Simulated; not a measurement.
# Zn(S,Se): Zn8S3Se5

A 32-atom cell of Zn(S,Se) started in the zinc blende structure, site fractions S 0.375, Se 0.625, short-range order -0.02 in the first shell of the mixed sites (0 is random, a negative value favours unlike neighbours), space group Fmm2 at the end, an ordered arrangement that its symmetry holds.

The mixing enthalpy is taken against the end members in the zinc blende type, relaxed in the same cell and mesh.

Level of theory: PBE (plane waves to 420 eV, PAW). Scalar-relativistic, without spin–orbit coupling; PBE gaps are too small against experiment. Its k-point mesh 3×3×3, Fermi–Dirac width 0.01 eV.

- volume per atom = 22.24 Å³
- Se–Zn bonds = 2.473 Å on average, from 2.459 to 2.487 (40)
- S–Zn bonds = 2.375 Å on average, from 2.359 to 2.386 (24)
- mixing enthalpy per site of the mixed sublattice = 14 meV
- departure of the mean lattice parameter from Vegard's line = under 0.15 %, inside the noise of the relaxations
- PBE gap over the mesh and listed points off it = 1.37 eV
- gap bowing from this cell (PBE) = 0.4 eV

```
CELL_PARAMETERS angstrom
     -5.62333     5.62121     5.62333
      5.62757    -5.62121     5.62757
      5.62333     5.62121    -5.62333
ATOMIC_POSITIONS crystal
  Zn 0.01218 0.25000 0.76218
  Zn 0.00888 0.50884 0.50817
  Zn 0.98938 0.75000 0.23938
  Zn 0.23923 0.98974 0.74921
  Zn 0.99921 0.98974 0.98923
  Zn 0.25191 0.25000 0.50082
  Zn 0.25947 0.51026 0.24949
  Zn 0.48938 0.75000 0.73938
  Zn 0.24073 0.74016 0.99073
  Zn 0.49933 0.99116 0.50004
  Zn 0.50219 0.25000 0.25219
  Zn 0.75817 0.50884 0.75888
  Zn 0.49949 0.51026 0.00947
  Zn 0.75057 0.75984 0.50057
  Zn 0.75004 0.99116 0.24933
  Zn 0.75082 0.25000 0.00191
  S  0.25095 0.50277 0.00095
  S  0.24936 0.75050 0.75224
  Se 0.24613 0.99460 0.49881
  Se 0.49568 0.25000 0.99761
  Se 0.24761 0.25000 0.24568
  Se 0.50152 0.50540 0.75421
  S  0.50175 0.74950 0.49886
  Se 0.74881 0.99460 0.99613
  Se 0.49591 0.99230 0.24591
  Se 0.75379 0.25000 0.75040
  Se 0.75361 0.50770 0.50361
  S  0.00224 0.75050 0.99936
  S  0.74886 0.74950 0.25175
  S  0.99818 0.99723 0.74818
  Se 0.00040 0.25000 0.50379
  Se 0.00421 0.50540 0.25152
```
